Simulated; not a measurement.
We consider spinel CdAl2O4, described by PBEsol-D3(BJ) (PAW).

Settings: plane-wave cutoff 520 eV, 8×8×8 k mesh, Fermi–Dirac smearing 0.01 eV, scalar-relativistic PAW data made under PBE.

Cell (relaxed at this level):

Al2CdO4 is taken in the cubic space group Fd-3m, origin choice 1 (No. 227), the spinel structure, Pearson symbol cF56. Conventional cell: a = b = c = 8.334 Å, α = β = γ = 90.00°. Al on 16c has 6 O at 1.933 Å (octahedral). Cd on 8b is coordinated by 4 O at 2.091 Å (tetrahedral). O on 32e is surrounded by 3 Al at 1.933 Å and 1 Cd at 2.091 Å (tetrahedral). (Neighbours: up to the widest gap in distance over summed covalent radii, below 1.35, at either atom; cation-cation and far metal-metal contacts left out.)
(The calculation used a cell of 14 atoms; values per cell refer to that cell.)

Question: Estimate the bulk modulus, band gap and pressure derivative B′ of the bulk modulus that the calculation returns.

Answer: 
- bulk modulus: 194 GPa
- band gap: 2.84 eV
- pressure derivative B′ of the bulk modulus: 4.2

Spin–orbit coupling is not included.

The computed numbers hold no vibrational or temperature effects.
